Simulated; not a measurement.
Start from HgTe in the zinc blende structure (space group F-43m, No. 216; a = 6.651 Å).

Level of theory: PBE, scalar-relativistic without spin-orbit coupling.

Base values:

```
Quantity              Result
-------------------  -------
Lattice parameter a  6.651 Å
```

Modification: Tl takes the place of Hg on all its sites, then cell and atoms are relaxed.

Tabulated Pauling electronegativity and covalent radius: Hg 2.00, 1.32 Å; Tl 1.62, 1.45 Å.

Q: Predict the new lattice parameter a.

A: The lattice parameter a grows by 0.5495 Å (6.651 Å → 7.200 Å).

Whether these cells are dynamically stable was not tested. As relaxed here, TlTe is a hypothetical phase, not in the database extracts checked. The final runs are not spin-polarised. An odd electron count without spin: TlTe.
